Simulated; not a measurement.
**Au: stress against strain**

Au (fcc, Fm-3m, 17.970 Å³/atom at rest, cube axes along x, y and z) under a strain ε along a cube axis (axis z), the other axes held. PBE in a plane-wave DFT program (PAW, default set), 420 eV, 27×27×27 Γ-centred mesh, Fermi-Dirac smearing 0.10 eV; ions are relaxed within the symmetry of each cell. Stress is positive for a compressed cell.

Here s stands for strain and y for stress zz.

| strain (%) | stress zz (GPa) |
|---|---|
| -3.00 | ? |
| -1.50 | 2.38 |
| -1.00 | 1.56 |
| -0.50 | 0.77 |
| 0.00 | 0.00 |
| 0.50 | -0.74 |
| 1.00 | -1.46 |
| 1.50 | -2.15 |

Fit y of the 7 rows that show it with a straight line. Means: s 0, y 0.051. About the means, the sum of products is -10.570 and the sum of squares of s is 7.0000; the slope is their ratio. Least squares gives y = 0.051 - 1.5100·s. Residuals (row less fit): 0.064, -0.001, -0.036, -0.051, -0.036, -0.001, 0.064; standard error 0.052 (degrees of freedom: 5). The slope gives the elastic constant C11 = 151 ± 2.0 GPa.

Task: Estimate the missing y (s = -3.00); what did the run itself give?

Result: y = 0.051 - 1.5100 × (-3.0) = 4.581 GPa. The calculation gives 5.03 GPa, 0.449 GPa above the prediction (6.3 % of the range of y in the table). The row lies outside the fitted rows, so this is an extrapolation. From the scatter of the fitted rows alone, a prediction at this place has a standard error of 0.081 GPa, so the miss is 5.5 times that.

One order more, fitted to all 13 runs of the series, follows each within 0.01, so the miss is the next term of a smooth law. In a metal these values are sensitive to mesh and smearing; energies are taken to zero smearing, stresses follow the free energy. Rows are the converged runs of the series near zero and its far end; series whose fitted rows scatter by over a few per cent of the range, as at a crossing or softening among them, aren't shown in this form. Most that stay on the fit to the last digits aren't either.
